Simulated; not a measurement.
Take HfC in the rock salt structure (space group Fm-3m, No. 225; relaxed with 0.1 eV smearing) as the base.

```
CELL_PARAMETERS angstrom
      0.00000     2.32568     2.32568
      2.32568     0.00000     2.32568
      2.32568     2.32568     0.00000
ATOMIC_POSITIONS crystal
  C  0.00000 0.00000 0.00000
  Hf 0.50000 0.50000 0.50000
```

Cartesian axes are those of the cell as printed.

Computed with PBE, scalar-relativistic without spin-orbit coupling.

Base values:

| Quantity | Result |
|---|---|
| Shortest interatomic distance | 2.326 Å |
| Band gap | zero |

One thing is altered: the cell is compressed by 1.02 % along y with no lateral relaxation; the atoms relax in the strained cell.

Question: Estimate the effect on the energy relative to the base, stress, shortest interatomic distance and band gap.

Answer: The energy goes up by 2.1 meV/atom; the stress (xx, yy, zz, yz, xz, xy; compression positive) is (1.1, 5.4, 1.1, 0.0, 0.0, 0.0) GPa; the shortest interatomic distance drops by 0.024 Å (2.326 Å → 2.302 Å); the band gap is still zero.

No symmetry-breaking start was tried, so stability is untested.
